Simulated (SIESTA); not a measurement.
Input and output of a self-consistent single point for Al₂Cu (I4mm, 3 atoms in the cell) (SIESTA).

Computed with LDA PW92, numerical atomic orbitals TZDP, PseudoDojo LDA standard norm-conserving potentials (rewritten from UPF to PSML) in SIESTA.

```yaml
crystal:
  lattice:
    - [-2.02018, 2.02018, 2.83684]
    - [2.02018, -2.02018, 2.83684]
    - [2.02018, 2.02018, -2.83684]
  atoms:
    - { symbol: Al, position: [0.75000, 0.25000, 0.50000] }
    - { symbol: Al, position: [0.25000, 0.75000, 0.50000] }
    - { symbol: Cu, position: [0.50881, 0.50881, 0.00000] }
```

Reference input (self-consistent single point, DFT, LDA PW92, numerical atomic orbitals DZP, PseudoDojo LDA standard norm-conserving potentials (rewritten from UPF to PSML)): XC.functional = LDA; XC.authors = PW92; potentials = PseudoDojo LDA standard; PAO.BasisSize = DZP; PAO.EnergyShift = 0.01 Ry; MeshCutoff = 300 Ry; kgrid.MonkhorstPack = 4 4 4; OccupationFunction = MP; OccupationMPOrder = 0; ElectronicTemperature = 0.1 eV; MaxSCFIterations = 150; SCF.Mixer.Method = Pulay. This run's input differs from it in these lines:

```diff
@@ -25,3 +25,3 @@
 XC.authors                   PW92
-PAO.BasisSize                DZP
+PAO.BasisSize                TZDP
 PAO.EnergyShift              0.01 Ry
```

Log, with long lists cut:

```
reinit: Reading from file input.fdf

reinit: System Name: Al2Cu
reinit: System Label: Al2Cu

POLgen: Polarization orbital for state 3p
Split-norm parameter is too small, (degenerate 2nd zeta):   0.150000

Stopping Program from Node:    0
Stopping Program from Node:    0
```

The program stopped while generating the basis, before any SCF iteration: TZDP asks for a second zeta of the d polarization orbital of Al (from 3p), and the split norm of 0.15 was too small to make one distinct from the first. With DZP, which has a single polarization orbital, the same input converged. 

The starting cell comes from a database of computed structures (which also holds hypothetical and non-ambient phases and stackings), without a prior relaxation at this level. Its lattice was rescaled by up to half a per cent. One atom was moved a little off its site on purpose.
